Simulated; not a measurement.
Gap of an H-capped Si nanowire along [110], 6 atoms a period besides the caps at several levels, all on one geometry.

Levels: PBE (plane waves to 420 eV, PAW); r2SCAN (plane waves to 500 eV, PAW); the program with HSE06. Unmarked values and the geometry are of the first. Mesh 1×1×8. No spin polarisation. One-dimensional cell, images about 11 Å apart. An idealised model, cut from the bulk lattice. Symmetry and one short period hold its shape; lower forms weren't sought. HSE06 ran on a 1×1×5 mesh and at PBE's edge points.

```
level   gap (eV)
------  --------
PBE         2.61
r2SCAN      2.89
HSE06          ?
```

**Question.** Some entries are withheld; supply them.

**Answer.** 
- HSE06, gap (eV): 3.46
